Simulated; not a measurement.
Consider the following.

```
CELL_PARAMETERS angstrom
      5.71526     0.47311     0.00000
      0.47311     5.71526     0.00000
      0.00000     0.00000     5.60199
ATOMIC_POSITIONS crystal
  Cs 0.00000 0.00000 0.00000
  Pb 0.50000 0.50000 0.50000
  Cl 0.00000 0.50000 0.50000
  Cl 0.50000 0.00000 0.50000
  Cl 0.50000 0.50000 0.00000
```

Level of theory: PBEsol with spin-orbit coupling, rigid bands (plane waves, PAW). Condition of this run: uniaxial stress along [110] of -2 GPa (compression positive) (the target of the relaxation). Cell: cell and atoms relaxed with PBEsol, then loaded as said. Without the load, this is the untilted cubic perovskite, the high-temperature phase of CsPbCl₃.

Task: What conductivity effective mass do dilute electrons have at 300 K?

Result: 0.188 (x), 0.188 (y), 0.195 (z) mₑ.

Task: What conductivity effective mass do dilute holes have at 300 K?

Result: 0.181 (x), 0.181 (y), 0.156 (z) mₑ.

Task: And the band gap?

Result: 0.73 eV at this level; semilocal functionals usually fall short of the measured gap.

Rigid bands, one relaxation time for all states, no polarons. The masses come from the diagonal of the conductivity tensor along the Cartesian axes. Under this load x and y aren't principal axes, so their equal masses don't mean that the plane is isotropic: both carriers are lighter along [110] than across it in the plane.
